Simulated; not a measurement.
SnSe2: isotropic strain −2.00 %

Start from SnSe2 in the CdI2 type structure (space group P-3m1, No. 164; a = 3.840 Å, c = 6.007 Å; layered, stacked along the Cartesian z axis).

The change: every lattice vector is shortened by 2.00 %; the atoms relax in the strained cell.

The values are results of PBE-D3(BJ) (PAW, scalar-relativistic without spin-orbit coupling), not measurements. Settings: 10×10×6 k-points, 0.05 eV Fermi–Dirac smearing.

* **Volume per atom**: 24.07 Å³ (base 25.57 Å³)
* **Space group**: P-3m1 (No. 164) (base P-3m1 (No. 164))
* **Shortest interatomic distance**: 2.704 Å (base 2.730 Å)
* **Energy relative to the base (free energy F)**: +13 meV/atom
* **Band gap**: 0.23 eV (base 0.36 eV)
* **Gap character**: indirect, K–Γ (79 % along) → k = (0, 0.400, 1/3) in the run's primitive reciprocal basis (base indirect, K–Γ (79 % along) → k = (0, 0.400, 1/3) in the run's primitive reciprocal basis)
* **Smallest direct gap**: 1.05 eV (base 0.82 eV)
* **Mean gap deformation potential ΔEg/Δln V**: +2.1 eV
* **Width of the top valence band**: 2.40 eV (base 1.99 eV)
* **Largest internal atomic displacement**: 0.048 Å

Final structure:

```
SnSe2
1.0
    3.76337     0.00000     0.00000
   -1.88169     3.25918     0.00000
    0.00000     0.00000     5.88642
Sn Se
1 2
Direct
  0.00000   0.00000   0.00000
  0.33333   0.66667   0.27339
  0.66667   0.33333   0.72661
```

No phonon test of stability was made. The zero or small gap of SnSe2 under isotropic strain −2.00 % can change with the level of theory.
